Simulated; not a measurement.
Levels about the gap of amorphous Si22Ti2O48 (72 atoms in a cell of 1136 Å³, 2.17 g/cm³; zone centre alone, so wide bands show as single levels with stretches between that a denser mesh fills), at the geometry that PBE relaxed, where it gives 0.0 GPa on a denser mesh. The participation number counts the atoms over which a state spreads; weights are charges in smoothed Voronoi cells. The levels come from a single point, so bond lengths are those of that geometry. Method of the levels: PBE, scalar-relativistic without spin-orbit coupling. Sampling: the zone centre alone; Fermi-Dirac width 0.02 eV; no spin polarisation. At PBE the levels at the empty edge of the gap are localised (3d states of the few Ti atoms, which are part of the composition and no defects), and the nearest spread-out levels lie 5.4 eV apart at the zone centre.

A CHGNet melt-quench gave the starting glass, which DFT then relaxed. O atoms were pushed apart under 1.9 Å during the dynamics, to hinder bonds among them. The hot cell started wider than the set density and was brought back towards it in steps. It is the lowest in DFT energy of 2 quenches. It is a model cell: composition and starting density were chosen by hand, and all elements were melted together. No dispersion term was used. Its density started from a set value of 2.38 and ended at 2.17 g/cm³. The simulated quench (nominally 310 K/ps over its main leg) is rapid and tends to freeze in more defects than a deposited or slowly cooled glass has. A cell of this size samples the disorder only roughly. Volume and shape were free in the relaxation.

| E - E(highest filled), eV | filling | participation number | largest on | weight O | weight Ti | weight Si |
|---|---|---|---|---|---|---|
| -0.22 | filled | 14.2 | O, 2 neighbours | 0.96 | 0.01 | 0.03 |
| -0.18 | filled | 14.6 | O, 2 neighbours | 0.95 | 0.00 | 0.04 |
| -0.15 | filled | 12.0 | O, 2 neighbours | 0.96 | 0.00 | 0.03 |
| -0.13 | filled | 24.2 | O, 2 neighbours | 0.96 | 0.01 | 0.03 |
| -0.08 | filled | 18.5 | O, 2 neighbours | 0.96 | 0.01 | 0.03 |
| -0.04 | filled | 6.4 | O, 2 neighbours | 0.95 | 0.00 | 0.05 |
| 0.00 | filled | 18.5 | O, 2 neighbours | 0.97 | 0.01 | 0.03 |
| 4.10 | empty | 2.7 | Ti, 4 neighbours | 0.22 | 0.75 | 0.03 |
| 4.18 | empty | 2.8 | Ti, 4 neighbours | 0.23 | 0.75 | 0.02 |
| 4.36 | empty | 1.8 | Ti, 4 neighbours | 0.24 | 0.73 | 0.03 |
| 4.51 | empty | 1.9 | Ti, 4 neighbours | 0.24 | 0.73 | 0.03 |
| 4.88 | empty | 3.7 | Ti, 4 neighbours | 0.24 | 0.71 | 0.05 |
| 4.93 | empty | 3.7 | Ti, 4 neighbours | 0.24 | 0.71 | 0.05 |
| 5.35 | empty | 3.5 | Ti, 4 neighbours | 0.33 | 0.60 | 0.07 |

Most localised among these is the empty level at +4.36 eV, on a Ti atom, which has 4 neighbours (O 1.81 Å, O 1.82 Å, O 1.82 Å, O 1.86 Å).
